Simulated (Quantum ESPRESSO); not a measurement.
Quantum ESPRESSO run on V2MoS4 (Cm, 7 atoms in the cell): self-consistent single point.

Method: LDA (PZ), GBRV 1.5 ultrasoft (LDA) pseudopotentials (plane waves; Quantum ESPRESSO).

```xyz
7
Lattice="6.3794 -1.6224 0.0000 6.3794 1.6224 0.0000 -2.5140 0.0000 5.3855" Properties=species:S:1:pos:R:3 pbc="T T T"
V     10.2462     0.0000     5.3597
V      2.4805     0.0000     1.7220
Mo     7.7394     0.0000     3.6990
S      0.2522     0.0000     2.3646
S     10.0011     0.0000     2.9498
S      5.6934     0.0000     5.2894
S      4.5663     0.0000     0.1575
```
Moments meant for the start (each program seeds them in its own way; μB, in the order of the atoms V V Mo S S S S): 2.0 2.0 0.0 0.0 0.0 0.0 0.0.

Reference input (self-consistent single point, DFT, LDA (PZ), plane waves, GBRV 1.5 ultrasoft (LDA) pseudopotentials): ecutwfc = 50 Ry; ecutrho = 400 Ry; occupations = smearing; smearing = marzari-vanderbilt; degauss = 0.0073499 Ry; nspin = 2; potentials = {V: v_lda_v1.4.uspp.F.UPF, Mo: mo_lda_v1.uspp.F.UPF, S: s_lda_v1.4.uspp.F.UPF}; K_POINTS = automatic 7 7 4 0 0 0; conv_thr = 1e-10 Ry; mixing_beta = 0.4. This run's input differs from it in these lines:

```diff
@@ -12,4 +12,4 @@
   ntyp = 3
-  ecutwfc = 50
-  ecutrho = 400
+  ecutwfc = 40
+  ecutrho = 320
   occupations = 'smearing'
```

Log, with long lists cut:

```
     Self-consistent Calculation

     iteration #  1     ecut=    40.00 Ry     beta= 0.40

     Threshold (ethr) on eigenvalues was too large:
     Diagonalizing with lowered threshold

     negative rho (up, down):  8.565E-05 7.241E-04

     total energy              =    -526.41830387 Ry
     estimated scf accuracy    <       0.33182854 Ry

     total magnetization       =     2.42 Bohr mag/cell
     absolute magnetization    =     3.16 Bohr mag/cell

     iteration #  2     ecut=    40.00 Ry     beta= 0.40

     negative rho (up, down):  6.175E-05 7.422E-04

     total energy              =    -526.20560878 Ry
   [... lines left out ...]
     absolute magnetization    =     2.22 Bohr mag/cell

     iteration # 25     ecut=    40.00 Ry     beta= 0.40

     negative rho (up, down):  6.729E-05 1.325E-03

     Magnetic moment per site  (integrated on atomic sphere of radius R)
     atom   1 (R=0.145)  charge= 10.6406  magn=  1.3412
     atom   2 (R=0.145)  charge= 10.6524  magn=  0.2576
     atom   3 (R=0.149)  charge= 10.6645  magn=  0.0238
     atom   4 (R=0.145)  charge=  3.9316  magn= -0.0041
     atom   5 (R=0.145)  charge=  3.9140  magn= -0.0085
     atom   6 (R=0.145)  charge=  3.8775  magn= -0.0102
     atom   7 (R=0.145)  charge=  3.8791  magn= -0.0120
     End of self-consistent calculation

     Number of k-points >= 100: set verbosity='high' to print the bands.

     the Fermi energy is    12.2498 ev

!    total energy              =    -526.52113496 Ry
     estimated scf accuracy    <          7.6E-11 Ry
     smearing contrib. (-TS)   =      -0.00020490 Ry
     internal energy E=F+TS    =    -526.52093005 Ry

     total magnetization       =     2.04 Bohr mag/cell
     absolute magnetization    =     2.22 Bohr mag/cell

     convergence has been achieved in  25 iterations

     negative rho (up, down):  6.729E-05 1.325E-03

     Forces acting on atoms (cartesian axes, Ry/au):

     atom    1 type  1   force =    -0.00003373    0.00000000    0.00092672
     atom    2 type  1   force =    -0.00718994    0.00000000    0.01303785
   [... lines left out ...]
     Total force =     0.033517     Total SCF correction =     0.000017
   [... lines left out ...]

     negative rho (up, down):  6.729E-05 1.325E-03
          total   stress  (Ry/bohr**3)                   (kbar)     P=     -103.66
  -0.00075287   0.00000000   0.00001053         -110.75        0.00        1.55
   0.00000000  -0.00068139  -0.00000000            0.00     -100.24       -0.00
   0.00001053   0.00000000  -0.00067982            1.55        0.00     -100.01

   JOB DONE.
```

The run converged in 25 iterations. Against the reference run the free energy rises by 2.4 meV/atom, the pressure moves little (-10.39 to -10.37 GPa), the largest force stays at 0.483 eV/Å and the size of the net moment stays at 0.29 μB/atom.

The starting cell comes from a database of computed structures (which also holds hypothetical and non-ambient phases and stackings), without a prior relaxation at this level. Both V atoms start with parallel moments; an antiparallel order, which the cell also allows, was not tried in these two runs.

Cost on one core of a shared machine: roughly 20 min.
